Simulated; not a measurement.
A structure of GaN 2H with hex-perfect stacking, 10 layers off equilibrium:

```yaml
crystal:
  lattice:
    - [3.21840, 0.00000, 0.00000]
    - [-1.60920, 2.78721, 0.00000]
    - [0.00000, 0.00000, 26.21625]
  atoms:
    - { symbol: Ga, position: [0.00000, 0.00000, 0.00000] }
    - { symbol: N, position: [0.00000, 0.00000, 0.07500] }
    - { symbol: Ga, position: [0.33333, 0.66667, 0.10000] }
    - { symbol: N, position: [0.33333, 0.66667, 0.17500] }
    - { symbol: Ga, position: [0.00000, 0.00000, 0.20000] }
    - { symbol: N, position: [0.00000, 0.00000, 0.27500] }
    - { symbol: Ga, position: [0.33333, 0.66667, 0.30000] }
    - { symbol: N, position: [0.33333, 0.66667, 0.37500] }
    - { symbol: Ga, position: [0.00000, 0.00000, 0.40000] }
    - { symbol: N, position: [0.00000, 0.00000, 0.47500] }
    - { symbol: Ga, position: [0.33333, 0.66667, 0.50000] }
    - { symbol: N, position: [0.33333, 0.66667, 0.57500] }
    - { symbol: Ga, position: [0.00000, 0.00000, 0.60000] }
    - { symbol: N, position: [0.00000, 0.00000, 0.67500] }
    - { symbol: Ga, position: [0.33333, 0.66667, 0.70000] }
    - { symbol: N, position: [0.33333, 0.66667, 0.77500] }
    - { symbol: Ga, position: [0.00000, 0.00000, 0.80000] }
    - { symbol: N, position: [0.00000, 0.00000, 0.87500] }
    - { symbol: Ga, position: [0.33333, 0.66667, 0.90000] }
    - { symbol: N, position: [0.33333, 0.66667, 0.97500] }
```

Level of theory: PBE (plane waves to 420 eV, PAW). Spin–orbit coupling is left out. Its k-point mesh 9×9×2, Fermi–Dirac width 0.01 eV.

Task: What forces act on the atoms (eV/Å, in the order given), and what is the pressure?

Result: 
```tsv
atom	Fx	Fy	Fz
Ga1	0.000	0.000	-0.100
N2	0.000	0.000	0.100
Ga3	0.000	0.000	-0.100
N4	0.000	0.000	0.100
Ga5	0.000	0.000	-0.100
N6	0.000	0.000	0.100
Ga7	0.000	0.000	-0.100
N8	0.000	0.000	0.100
Ga9	0.000	0.000	-0.100
N10	0.000	0.000	0.100
Ga11	0.000	0.000	-0.100
N12	0.000	0.000	0.100
Ga13	0.000	0.000	-0.100
N14	0.000	0.000	0.100
Ga15	0.000	0.000	-0.100
N16	0.000	0.000	0.100
Ga17	0.000	0.000	-0.100
N18	0.000	0.000	0.100
Ga19	0.000	0.000	-0.100
N20	0.000	0.000	0.100
```

Pressure: -0.01 GPa.
